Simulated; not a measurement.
rock salt LiCl, (001) cell, on its own PBE lattice.

```yaml
crystal:
  lattice:
    - [3.64160, 0.00000, 0.00000]
    - [0.00000, 3.64160, 0.00000]
    - [0.00000, 0.00000, 5.15000]
  atoms:
    - { symbol: Li, position: [0.00000, 0.00000, 0.00000] }
    - { symbol: Cl, position: [0.50000, 0.50000, 0.00000] }
    - { symbol: Li, position: [0.50000, 0.50000, 0.50000] }
    - { symbol: Cl, position: [0.00000, 0.00000, 0.50000] }
```

Levels used, each named beside its values: PBE (plane waves to 420 eV, PAW); HSE06 (plane waves to 420 eV, PAW). Geometries and values that name no level are of the first. Spin–orbit coupling is left out; PBE gaps are too small against experiment. Its k-point mesh 9×9×6, Fermi–Dirac width 0.01 eV. HSE06 ran on meshes of its own (6×6×4); its edges and gaps are taken over the mesh and over extra points off it, mostly where PBE has its edges.

All levels ran on one geometry.

```json
[
 {"level": "PBE", "mesh": "9×9×6", "gap (eV)": "6.26", "valence edge over the mean potential (eV)": "-0.42", "conduction edge (eV)": "5.83"},
 {"level": "HSE06", "mesh": "6×6×4", "gap (eV)": "7.65", "valence edge over the mean potential (eV)": "-1.39", "conduction edge (eV)": "6.26"}
]
```
